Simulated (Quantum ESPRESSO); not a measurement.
Output of a Quantum ESPRESSO run (abridged):

```
     G-vector sticks info
     --------------------
     sticks:   dense  smooth     PW     G-vecs:    dense   smooth      PW
     Sum        2935    1469    413               330163   116707   17247

     bravais-lattice index     =            0
     lattice parameter (alat)  =      11.4418  a.u.
     unit-cell volume          =    3414.9636 (a.u.)^3
     number of atoms/cell      =           30
     number of atomic types    =            3
     number of electrons       =       240.00
     number of Kohn-Sham states=          144
     kinetic-energy cutoff     =      40.0000  Ry
     charge density cutoff     =     320.0000  Ry
     scf convergence threshold =      1.0E-10
     mixing beta               =       0.7000
     number of iterations used =            8  plain     mixing
     Exchange-correlation= SLA  PW   PSX  PSC
                           (   1   4  10   8   0   0   0)

     crystal axes: (cart. coord. in units of alat)
               a(1) = (   1.000000   0.000000   0.000000 )
               a(2) = (  -0.477602   0.879674   0.000000 )
               a(3) = (  -0.187620  -0.311346   2.591703 )

     reciprocal axes: (cart. coord. in units 2 pi/alat)
               b(1) = (  1.000000  0.542931  0.137616 )
               b(2) = ( -0.000000  1.136785  0.136564 )
               b(3) = (  0.000000 -0.000000  0.385847 )

     ./sr_pbesol_v1.uspp.F.UPF
     Pseudo is Ultrasoft + core correction, Zval = 10.0
     Using radial grid of  883 points,  6 beta functions with:
     Q(r) pseudized with  6 coefficients,  rinner =    1.400   1.400   1.400
                                                       1.400   1.400

     ./nb_pbesol_v1.uspp.F.UPF
     Pseudo is Ultrasoft + core correction, Zval = 13.0
     Using radial grid of  887 points,  6 beta functions with:
     Q(r) pseudized with  6 coefficients,  rinner =    1.000   1.000   1.000
                                                       1.000   1.000

     ./o_pbesol_v1.2.uspp.F.UPF
     Pseudo is Ultrasoft + core correction, Zval =  6.0
     Using radial grid of  737 points,  5 beta functions with:
     Q(r) pseudized with  8 coefficients,  rinner =    0.900   0.900   0.900
                                                       0.900   0.900

     atomic species   valence    mass     pseudopotential
     Sr               10.00    87.62000     Sr( 1.00)
     Nb               13.00    92.90640     Nb( 1.00)
     O                 6.00    15.99900     O ( 1.00)

     No symmetry found

   Cartesian axes

     site n.     atom                  positions (alat units)
         1        Sr     tau(   1) = (  -0.1681899   0.3037655   2.4650988  )
         2        Sr     tau(   2) = (   0.3236482   0.0110207   2.1171885  )
         3        Sr     tau(   3) = (   0.4043831   0.2035874   1.4721653  )
         4        Sr     tau(   4) = (   0.0225928  -0.0365965   0.5270229  )
         5        Sr     tau(   5) = (   0.3437689   0.6162832   2.0098142  )
         6        Sr     tau(   6) = (   0.0005901   0.5414606   1.0637906  )
   [... 19 lines left out ...]
        26        O      tau(  26) = (  -0.1532318   0.3053298   0.7257806  )
        27        O      tau(  27) = (   0.4111997   0.4138377   0.5701748  )
        28        O      tau(  28) = (   0.3191237   0.7017337   0.1844515  )
        29        O      tau(  29) = (   0.4038791  -0.0462757   0.7320785  )
        30        O      tau(  30) = (  -0.2085761   0.7926919   0.2184288  )

     number of k points=     5  Gaussian smearing, width (Ry)=  0.0015
                       cart. coord. in units 2pi/alat
        k(    1) = (   0.0000000   0.0000000   0.0000000), wk =   0.2222222
        k(    2) = (   0.0000000   0.3789284   0.0455213), wk =   0.4444444
        k(    3) = (   0.3333333   0.1809770   0.0458719), wk =   0.4444444
        k(    4) = (   0.3333333   0.5599054   0.0913932), wk =   0.4444444
        k(    5) = (   0.3333333  -0.1979515   0.0003505), wk =   0.4444444

     Dense  grid:   330163 G-vectors     FFT dimensions: (  72,  72, 180)

     Smooth grid:   116707 G-vectors     FFT dimensions: (  48,  48, 125)

     Initial potential from superposition of free atoms

     starting charge     239.7439, renormalised to     240.0000

     negative rho (up, down):  5.082E-01 0.000E+00

     Self-consistent Calculation

     iteration #  1     ecut=    40.00 Ry     beta= 0.70
     Davidson diagonalization with overlap
     ethr =  1.00E-02,  avg # of iterations =  2.0

     negative rho (up, down):  5.152E-01 0.000E+00

     total energy              =   -1607.85202103 Ry
     estimated scf accuracy    <      14.96770559 Ry

     iteration #  2     ecut=    40.00 Ry     beta= 0.70
     Davidson diagonalization with overlap
     ethr =  6.24E-03,  avg # of iterations =  5.0

     negative rho (up, down):  5.180E-01 0.000E+00

     total energy              =   -1588.19040385 Ry
     estimated scf accuracy    <     171.26733585 Ry

     iteration #  3     ecut=    40.00 Ry     beta= 0.70
     Davidson diagonalization with overlap
     ethr =  6.24E-03,  avg # of iterations =  7.0

     negative rho (up, down):  5.166E-01 0.000E+00

     total energy              =   -1581.77209437 Ry
     estimated scf accuracy    <    1067.91640974 Ry

   [... 20 blocks of this kind left out ...]

     iteration # 24     ecut=    40.00 Ry     beta= 0.70
     Davidson diagonalization with overlap
     ethr =  2.68E-13,  avg # of iterations =  3.8

     negative rho (up, down):  5.283E-01 0.000E+00

     total energy              =   -1615.97326061 Ry
     estimated scf accuracy    <          5.5E-10 Ry

     iteration # 25     ecut=    40.00 Ry     beta= 0.70
     Davidson diagonalization with overlap
     ethr =  2.31E-13,  avg # of iterations =  2.8

     negative rho (up, down):  5.283E-01 0.000E+00

     End of self-consistent calculation

          k = 0.0000 0.0000 0.0000 ( 14615 PWs)   bands (ev):

   -47.9011 -47.8301 -47.7329 -47.4810 -26.5739 -26.2975 -26.0559 -25.9991
   -25.9823 -25.5555 -25.5385 -25.4749 -24.2194 -24.2063 -24.1688 -24.1294
   -24.1131 -24.1096 -24.0625 -23.9545 -23.9155 -23.6216 -23.6057 -23.5994
   [... 15 lines left out ...]

          k = 0.0000 0.3789 0.0455 ( 14612 PWs)   bands (ev):

   -47.9011 -47.8301 -47.7329 -47.4810 -26.5740 -26.2963 -26.0561 -25.9988
   -25.9812 -25.5547 -25.5424 -25.4761 -24.2193 -24.2062 -24.1689 -24.1293
   -24.1132 -24.1093 -24.0619 -23.9546 -23.9151 -23.6217 -23.6057 -23.5984
   [... 15 lines left out ...]

   [... 3 blocks of this kind left out ...]

     the Fermi energy is     9.4149 ev

!    total energy              =   -1615.97326061 Ry
     estimated scf accuracy    <          2.0E-11 Ry
     smearing contrib. (-TS)   =      -0.00000000 Ry
     internal energy E=F+TS    =   -1615.97326061 Ry

     The total energy is F=E-TS. E is the sum of the following terms:
     one-electron contribution =    -586.70190125 Ry
     hartree contribution      =     403.42802230 Ry
     xc contribution           =    -347.78825621 Ry
     ewald contribution        =   -1084.91112545 Ry

     convergence has been achieved in  25 iterations

     negative rho (up, down):  5.283E-01 0.000E+00

     Forces acting on atoms (cartesian axes, Ry/au):

     atom    1 type  1   force =    -0.00374454    0.00445258   -0.00079384
     atom    2 type  1   force =    -0.00468627    0.00094239    0.00383672
     atom    3 type  1   force =    -0.00302949    0.00317561    0.00325870
     atom    4 type  1   force =     0.00402899   -0.00083385   -0.00942244
     atom    5 type  1   force =    -0.00028199    0.00350590    0.00419208
     atom    6 type  1   force =     0.00313153    0.00856192    0.00151851
   [... 19 lines left out ...]
     atom   26 type  3   force =    -0.03343016   -0.00735831    0.00866208
     atom   27 type  3   force =     0.01591124   -0.02183252    0.02943914
     atom   28 type  3   force =     0.01471587    0.00886266   -0.01215245
     atom   29 type  3   force =     0.01834839    0.03132882    0.00437630
     atom   30 type  3   force =    -0.01532729    0.00249982   -0.00958592

     Total force =     0.160595     Total SCF correction =     0.000016

     negative rho (up, down):  5.283E-01 0.000E+00
          total   stress  (Ry/bohr**3)                   (kbar)     P=      -81.75
  -0.00057707  -0.00000859  -0.00000131          -84.89       -1.26       -0.19
  -0.00000859  -0.00054133  -0.00000467           -1.26      -79.63       -0.69
  -0.00000131  -0.00000467  -0.00054880           -0.19       -0.69      -80.73

   JOB DONE.
```

Question: Reconstruct the input of this run.

Answer: Other spellings and defaults could give the same log, and not every line can be read from it. The input that was run (DFT, PBEsol, plane waves, GBRV 1.5 ultrasoft (PBESOL) pseudopotentials):

```fortran
&CONTROL
    calculation = 'scf'
    outdir = './work'
    pseudo_dir = './'
    tprnfor = .true.
    tstress = .true.
/
&SYSTEM
    ibrav = 0
    nat = 30
    ntyp = 3
    ecutwfc = 40
    ecutrho = 320
    occupations = 'smearing'
    smearing = 'gauss'
    degauss = 0.00147
/
&ELECTRONS
    conv_thr = 1e-10
/
ATOMIC_SPECIES
Sr    87.6200  sr_pbesol_v1.uspp.F.UPF
Nb    92.9064  nb_pbesol_v1.uspp.F.UPF
O     15.9990  o_pbesol_v1.2.uspp.F.UPF
ATOMIC_POSITIONS {crystal}
Sr    0.3359700000    0.6819600000    0.9511500000
Sr    0.6209900000    0.3016600000    0.8169100000
Sr    0.7175100000    0.4324800000    0.5680300000
Sr    0.0752500000    0.0303700000    0.2033500000
Sr    0.9549500000    0.9750500000    0.7754800000
Sr    0.4409600000    0.7608000000    0.4104600000
Sr    0.3955100000    0.6882700000    0.1679800000
Sr    0.6920000000    0.3425100000    0.0482800000
Nb    0.0086000000    0.9862300000    0.9919700000
Nb    0.2662500000    0.5567500000    0.7044800000
Nb    0.7780700000    0.3772200000    0.3080200000
Nb    0.0524500000    0.1049500000    0.4978400000
O     0.7841800000    0.0437200000    0.9083000000
O     0.2902200000    0.8782300000    0.7258100000
O     0.3073200000    0.1108900000    0.9272100000
O     0.9078300000    0.3066700000    0.6936200000
O     0.7793700000    0.5679600000    0.4064100000
O     0.8879100000    0.6288900000    0.9346500000
O     0.2887400000    0.4488200000    0.8139900000
O     0.5955200000    0.5752100000    0.6953100000
O     0.7864600000    0.8720900000    0.5494500000
O     0.3331900000    0.0489300000    0.4901200000
O     0.1169500000    0.3234200000    0.0661500000
O     0.8834600000    0.1305400000    0.3967900000
O     0.1936100000    0.4354900000    0.5619100000
O     0.1124200000    0.4462100000    0.2800400000
O     0.7143500000    0.5483100000    0.2200000000
O     0.7255000000    0.8229100000    0.0711700000
O     0.4795000000    0.0473700000    0.2824700000
O     0.2518600000    0.9309500000    0.0842800000
K_POINTS {automatic}
3 3 1  0 0 0
CELL_PARAMETERS {angstrom}
   6.0547220000     0.0000000000     0.0000000000
  -2.8917470000     5.3261790000     0.0000000000
  -1.1359850000    -1.8851130000    15.6920440000
```

The starting cell comes from a database of computed structures (which also holds hypothetical and non-ambient phases and stackings), without a prior relaxation at this level. Its lattice was rescaled by a random factor within 2.5 % of one. With a pressure of about -8 GPa the cell is away from its equilibrium volume at this level. Forces in this geometry exceed 1 eV/Å.
